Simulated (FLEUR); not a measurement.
FLEUR run on TiS₂ (P-3m1, 3 atoms in the cell): self-consistent single point

Level of theory: PBE, all-electron FLAPW (FLEUR), scalar-relativistic valence run with FLEUR.

Input:

Input of the input generator:

```
TiS2 FLAPW
&input film=f /
3.1588322005 -5.4712578638 0.0000000000
3.1588322005 5.4712578638 0.0000000000
0.0000000000 0.0000000000 10.5603187077
1.0
1.0 1.0 1.0

3
22 -0.0000000000 -0.0000000000 0.0000000000
16 0.3333333333 0.6666666667 0.2500000000
16 0.6666666667 0.3333333333 0.7500000000

&comp jspins=1 /
&kpt div1=9 div2=9 div3=5 /
&end /
```

```xml
<?xml version="1.0" encoding="UTF-8" standalone="no"?>
<fleurInput fleurInputVersion="0.39">
   <comment>
      TiS2 FLAPW                                                                                          
   </comment>
   <calculationSetup>
      <cutoffs Kmax="4.0" Gmax="16.0" GmaxXC="16.0" numbands="0"/>
      <scfLoop itmax="100" minDistance="0.00001" maxIterBroyd="15" imix="Anderson" alpha="0.05" precondParam="0.0" spinf="2.0"/>
      <coreElectrons ctail="T" frcor="F" kcrel="0" coretail_lmax="0"/>
      <xcFunctional name="pbe" relativisticCorrections="F"/>
      <magnetism jspins="1"/>
      <soc l_soc="F" theta="0.0" phi="0.0" spav="F"/>
      <expertModes spex="0" secvar="F"/>
      <geometryOptimization l_f="T" forcealpha="1.0" forcemix="BFGS" epsdisp="0.00001" epsforce="0.00001"/>
      <ldaU l_linMix="F" mixParam="0.05" spinf="1.0"/>
   </calculationSetup>
   <cell>
      <bzIntegration valenceElectrons="24.0" mode="hist" fermiSmearingEnergy="0.00367493">
         <kPointListSelection listName="default-1"/>
         <!-- k-points included here -->
         <xi:include xmlns:xi="http://www.w3.org/2001/XInclude" href="kpts.xml"> </xi:include>
      </bzIntegration>
      <!-- symmetry operations included here -->
      <xi:include xmlns:xi="http://www.w3.org/2001/XInclude" href="sym.xml"> </xi:include>
      <bulkLattice scale="1.0">
         <bravaisMatrix>
            <row-1>    3.1588322005000000    -5.4712578638000000     0.0000000000000000</row-1>
            <row-2>    3.1588322005000000     5.4712578638000000     0.0000000000000000</row-2>
            <row-3>    0.0000000000000000     0.0000000000000000    10.5603187077000005</row-3>
         </bravaisMatrix>
      </bulkLattice>
   </cell>
   <atomSpecies>
      <species name="Titanium (Ti)" element="Ti" atomicNumber="22">
         <mtSphere radius="2.50" gridPoints="879" logIncrement="0.014"/>
         <atomicCutoffs lmax="10" lnonsphr="8"/>
         <electronConfig flipSpins="F">
            <coreConfig>(1s1/2) (2s1/2) (2p1/2) (2p3/2)</coreConfig>
            <valenceConfig>(3s1/2) (3p1/2) (3p3/2) (4s1/2) (3d3/2) (3d5/2)</valenceConfig>
            <stateOccupation state="(3d3/2)" spinUp="0.4" spinDown="0.4"/>
            <stateOccupation state="(3d5/2)" spinUp="0.6" spinDown="0.6"/>
         </electronConfig>
         <energyParameters s="4" p="4" d="3" f="4"/>
         <lo type="SCLO" l="0" n="3" eDeriv="0"/>
         <lo type="SCLO" l="1" n="3" eDeriv="0"/>
      </species>
      <species name="Sulfur (S)" element="S" atomicNumber="16">
         <mtSphere radius="1.62" gridPoints="573" logIncrement="0.02"/>
         <atomicCutoffs lmax="6" lnonsphr="4"/>
         <electronConfig flipSpins="F">
            <coreConfig>(1s1/2) (2s1/2) (2p1/2) (2p3/2)</coreConfig>
            <valenceConfig>(3s1/2) (3p1/2) (3p3/2)</valenceConfig>
            <stateOccupation state="(3p1/2)" spinUp="0.6666666666667" spinDown="0.6666666666667"/>
            <stateOccupation state="(3p3/2)" spinUp="1.3333333333333" spinDown="1.3333333333333"/>
         </electronConfig>
         <energyParameters s="3" p="3" d="3" f="4"/>
      </species>
   </atomSpecies>
   <atomGroups>
      <atomGroup species="Titanium (Ti)">
         <relPos label="                   1">.0000000000 .0000000000 .0000000000</relPos>
         <force calculate="T" relaxXYZ="TTT"/>
      </atomGroup>
      <atomGroup species="Sulfur (S)">
         <relPos label="                   2">1.000/3.000 -1.000/3.000 1.000/4.000</relPos>
         <relPos label="                   3">-1.000/3.000 1.000/3.000 -1.000/4.000</relPos>
         <force calculate="T" relaxXYZ="TTT"/>
      </atomGroup>
   </atomGroups>
   <output dos="F" band="F" slice="F">
      <checks vchk="F" cdinf="F"/>
      <bandDOS minEnergy="-.5*Htr" maxEnergy="0.5*Htr" sigma="0.015" storeEVData="T"/>
      <vacuumDOS vacdos="F" integ="F" star="F" nstars="0" locx1="0.0" locy1="0.0" locx2="0.0" locy2="0.0" nstm="0" tworkf="0.0"/>
      <unfoldingBand unfoldBand="F" supercellX="1" supercellY="1" supercellZ="1"/>
      <plotting iplot="0" polar="F">
         <plot TwoD="T" vec1="  1.0  0.0  0.0" vec2="  0.0  1.0  0.0" vec3="  0.0  0.0  1.0" zero="  0.0  0.0  0.0" file="plot"/>
      </plotting>
      <chargeDensitySlicing numkpt="0" minEigenval="0.0" maxEigenval="0.0" nnne="0" pallst="F"/>
      <specialOutput eonly="F"/>
      <magneticCircularDichroism mcd="F" energyLo="-10.0" energyUp="0.0"/>
   </output>
  <!-- We include the file relax.xml here to enable relaxations (see documentation) -->
  <xi:include xmlns:xi="http://www.w3.org/2001/XInclude" href="relax.xml"> <xi:fallback/> </xi:include>
</fleurInput>
```

The program printed (abridged):

```
      Welcome to FLEUR        (www.flapw.de)
      MaX-Release 8.1          (www.max-centre.eu)

 ========== k-point set info ==========
 Selected k-point list: default-1
 k-point list type: mesh
 9 x 9 x 5
 Number of k points: 50

 ------------Calculation Setup---------------------------
           1           2           5          10          25          50
 Number of basis functions:          421
 Iteration:     1   Distance:      12.08273393 me/bohr^3
 Iteration:     2   Distance:      10.43501539 me/bohr^3
 Iteration:     3   Distance:       5.97221153 me/bohr^3
 Iteration:     4   Distance:      11.21807764 me/bohr^3
 Iteration:     5   Distance:       5.85245057 me/bohr^3
 Iteration:     6   Distance:       1.24983045 me/bohr^3
   [... 8 lines left out ...]
 Iteration:    15   Distance:       0.00016870 me/bohr^3
 Iteration:    16   Distance:       0.00011854 me/bohr^3
 Iteration:    17   Distance:       0.00006441 me/bohr^3
 Iteration:    18   Distance:       0.00001781 me/bohr^3
 Iteration:    19   Distance:       0.00000273 me/bohr^3
 Reset of history

 Run finished successfully
 Stop message:
   Structural relaxation: new displacements generated

[file out, last iteration]
             iter=     20
          p o t e n t i a l   g e n e r a t o r
[...]
          integral of pseudo charge density inside the slab=        0.000000   0.000000
     coulomb potential in the interstitial region:
          density-coulomb potential integrals
          total density-coulomb potenti    -2486.2651932273
          density-effective potential integrals for spin  1
          total density-effective poten   -2.6072910201E+03
          charge density-energy density integrals
          total charge density-energy d   -9.3526894004E+01
 Updated energy parameters for spin:           1
  Atom    1 4s branch from -1.83 to  1.86 htr. ; e_l =  0.1222
  Atom    1 4p branch from -0.93 to  2.34 htr. ; e_l =  0.2329
  Atom    1 3d branch from -9.99 to  0.46 htr. ; e_l =  0.2438
  Atom    1 4f branch from -9.99 to  2.82 htr. ; e_l =  0.5169
  Atom    1 3s branch from-19.29 to -1.83 htr. ; e_l(l -1.8507
  Atom    1 3p branch from-15.88 to -0.93 htr. ; e_l(l -0.9781
  Atom    2 3s branch from -7.28 to  1.97 htr. ; e_l = -0.4843
  Atom    2 3p branch from -5.24 to  2.54 htr. ; e_l = -0.2820
  Atom    2 3d branch from -9.99 to  2.87 htr. ; e_l = -0.0880
  Atom    2 4f branch from -9.99 to  6.75 htr. ; e_l =  0.0750
[...]
 fermi energy and band-weighting factors:
at   0.11111   0.44444   0.40000   k-weight:    0.029630
   19 eigenvalues :
   -1.850650   -0.982420   -0.978389   -0.977392   -0.191429   -0.178692    0.059015    0.089278
    0.148620    0.150911    0.189943    0.202673    0.274663    0.323822    0.335049    0.386152
    0.428173    0.488319    0.536067
   [... 2 blocks of this kind left out ...]

[...]
FERMIE:
          first approx. to ef    (T=0)  :   0.260766 htr   (energy of the highest occ. eigenvalue)
          number of occ. states  (T=0)  :        597
          first approx. to seigv (T=0)  :  -8.574024 htr
          sum of weights of occ. states :  12.000000
          sum of semicore charge        :   0.000000 e
FERHIS:  Fermi-Energy by histogram:
          bandgap                     :   0.002039 htr
          charge neutrality (T=0)     :   0.000000    (zero if the highest occ. eigenvalue is "entirely" occupied)
     EF_NEWTON:  Adjust Fermi-Energy by Newton-Method.
               Number of iterations needed  :   5
               The error in the weight is   :  0.00000E+00
               The error in ef is           :  0.00000E+00 htr
     -->  new fermi energy            :   0.259942 htr
          valence charge              :  24.000000 e
          actual charge blw ef-8kt    :  23.560494 e
          actual charge blw ef+8kt    :  24.000000 e
          number of occ. states       :       639
          sum of the valence weights  :   12.000000
          entropy         :   0.193740 *kb htr/K =   0.00000 htr/K
          sum of val. single particle energies:        -8.5736800110 htr
 Direct bandgap for spin            1 :    1.7943345397052085E-002  Htr
 at k-point           49  with k-vector    0.0000000000000000       0.11111111111111110        0.0000000000000000
          valence density: spin= 1
[...]
     l-like charge
     atom     s        p        d        f        total
 -->  1    2.27488  6.37366  2.03843  0.07634   10.78398
 -->  2    0.97282  1.55537  0.01856  0.00064    2.54747
          total charge for spin  1=   24.000000
          interst. charge =       8.121067
          mt charge=             10.783984    2.547475
          total charge  =   24.000000
          z= 22.     r(1)=  0.114708E-04     dx= 0.014000     m.t.index= 879
               n    l     j    energy       weight
               1.   0.   0.5 -178.4456      2.0000
               2.   0.   0.5  -19.2889      2.0000
               2.   1.   0.5  -16.0233      2.0000
               2.   1.   1.5  -15.8113      4.0000
          atom type    1  (spin 1)
          kinetic energy=  0.793180342112E+03     sum of the eigenvalues= -0.490760743006E+03
          0.00000000  electrons lost from core.
          z= 16.     r(1)=  0.174255E-04     dx= 0.020000     m.t.index= 573
               n    l     j    energy       weight
               1.   0.   0.5  -87.9072      2.0000
               2.   0.   0.5   -7.2832      2.0000
               2.   1.   0.5   -5.2849      2.0000
               2.   1.   1.5   -5.2385      4.0000
          atom type    2  (spin 1)
          kinetic energy=  0.387598290024E+03     sum of the eigenvalues= -0.221904611053E+03
          0.00322617  electrons lost from core.
          total charge for spin  1=   54.000000
          interst. charge =       8.127497
          mt charge=             20.784007   12.544248
          total charge  =   54.000000
          zc=    54.000000     qfix=    1.000000
     t o t a l  e n e r g y
          sum of eigenvalues =              -943.1436451225
          density-coulomb potential int    -2486.2651932273
          density-effective potential i    -2607.2910201159
          charge density-ex.-corr.energ      -93.5268940042
          el.-nucl. inter. diff. m.t.       1012.6325194298
          Madelung term for atom type:        -7.5598421914
          el.-nucl. inter. diff. m.t.        928.1526458576
          Madelung term for atom type:       -31.4924250550
 ---->    total energy=                    -1652.3495481583 htr
 ---->    (input%tkb*entropy) TS=              0.0007119812 htr
 ---->    free energy=                     -1652.3502601396 htr
      extrapolation for T->0
 ---->    total electron energy=           -1652.3499041490 htr
 ***** TOTAL FORCES ON ATOMS *****
 TOTAL FORCE FOR ATOM TYPE=  1  X=  0.000   Y=  0.000   Z=  0.000
                       FX_TOT= 0.000000 FY_TOT= 0.000000 FZ_TOT= 0.000000
 TOTAL FORCE FOR ATOM TYPE=  2  X=  0.000   Y= -3.648   Z=  2.640
                       FX_TOT= 0.000000 FY_TOT= 0.000000 FZ_TOT= 0.011410
```

The run converged in 19 iterations. FLEUR gives forces in its relaxation mode, with a further iteration, so its stop message speaks of a relaxation.

The starting cell has typed, rounded lattice constants, without a prior relaxation at this level. Its lattice was rescaled by a random factor within 2.5 % of one. Spin polarisation is off, so a magnetic state, if there is one, cannot be reached. Values depend on the basis (sphere radii, cutoffs, local orbitals), which need not be converged. The log's line on a gap gives a spacing of levels on this mesh, which the program prints for metals too.

Cost on one core of a shared machine: between one and two minutes.
